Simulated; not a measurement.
**By hand: energy of one spin order of CsCrNi(CN)6 (F-43m) over another**

Consider the energy of one spin order of CsCrNi(CN)6 (F-43m) over another. The value is E(A) − E(B), in meV per atom.

A: CsCrNi(CN)6 (F-43m), 15 atoms in the cell; this is a structure built by hand that this text hasn't matched to a measured one; spin state with PBE: parallel moments, net moment 5.0 μB a cell.
```yaml
crystal:
  lattice:
    - [0.00000, 5.25501, 5.25501]
    - [5.25501, 0.00000, 5.25501]
    - [5.25501, 5.25501, 0.00000]
  atoms:
    - { symbol: Ni, position: [0.00000, 0.00000, 0.00000] }
    - { symbol: Cr, position: [0.50000, 0.50000, 0.50000] }
    - { symbol: Cs, position: [0.75000, 0.75000, 0.75000] }
    - { symbol: N, position: [0.19470, 0.80530, 0.19470] }
    - { symbol: C, position: [0.30594, 0.69406, 0.30594] }
    - { symbol: N, position: [0.80530, 0.19470, 0.80530] }
    - { symbol: C, position: [0.69406, 0.30594, 0.69406] }
    - { symbol: N, position: [0.80530, 0.19470, 0.19470] }
    - { symbol: C, position: [0.69406, 0.30594, 0.30594] }
    - { symbol: N, position: [0.19470, 0.80530, 0.80530] }
    - { symbol: C, position: [0.30594, 0.69406, 0.69406] }
    - { symbol: N, position: [0.80530, 0.80530, 0.19470] }
    - { symbol: C, position: [0.69406, 0.69406, 0.30594] }
    - { symbol: N, position: [0.19470, 0.19470, 0.80530] }
    - { symbol: C, position: [0.30594, 0.30594, 0.69406] }
```

B: CsCrNi(CN)6 (F-43m), 15 atoms in the cell; this is a structure built by hand that this text hasn't matched to a measured one; spin state with PBE: moments up on 1 and down on 1 atoms, net moment 1.0 μB a cell.
```xyz
15
Lattice="0.0000 5.2653 5.2653 5.2653 0.0000 5.2653 5.2653 5.2653 0.0000" Properties=species:S:1:pos:R:3 pbc="T T T"
Ni     0.0000     0.0000     0.0000
Cr     5.2653     5.2653     5.2653
Cs     7.8979     7.8979     7.8979
N      5.2653     2.0537     5.2653
C      5.2653     3.2220     5.2653
N      5.2653     8.4768     5.2653
C      5.2653     7.3085     5.2653
N      2.0537     5.2653     5.2653
C      3.2220     5.2653     5.2653
N      8.4768     5.2653     5.2653
C      7.3085     5.2653     5.2653
N      5.2653     5.2653     8.4768
C      5.2653     5.2653     7.3085
N      5.2653     5.2653     2.0537
C      5.2653     5.2653     3.2220
```
Directions of the spins, in the order of the atoms (0 for none): - + 0 0 0 0 0 0 0 0 0 0 0 0 0.

Setting: static, neutral cells (PAW) whose structures rest at the PBE level. The program runs with its default PAW set. Other levels take these structures. The lattices are those relaxed with PBE, so at other levels the solids can be strained, which adds to the spread. A dispersion term (D3(BJ), or D4 for r2SCAN) was computed beside these levels and is taken off wherever the name lacks it. Spin-orbit coupling is left out. No Hubbard U is applied. No search over spin orders was made beyond those shown.

Total energies of the cells in eV, at zero smearing width. They compare only within one column; the weights balance every element.

| cell | atoms | weight | r2SCAN | PBEsol |
|---|---|---|---|---|
| A: CsCrNi(CN)6 (F-43m) | 15 | +1 | -18732.41259 | -18487.78127 |
| B: CsCrNi(CN)6 (F-43m) | 15 | −1 | -18732.29992 | -18487.60734 |

r2SCAN: (-18732.41259) − (-18732.29992) = -0.113 eV; dividing by 15 atoms gives -8 meV/atom.

PBEsol: (-18487.78127) − (-18487.60734) = -0.174 eV; dividing by 15 atoms gives -12 meV/atom.
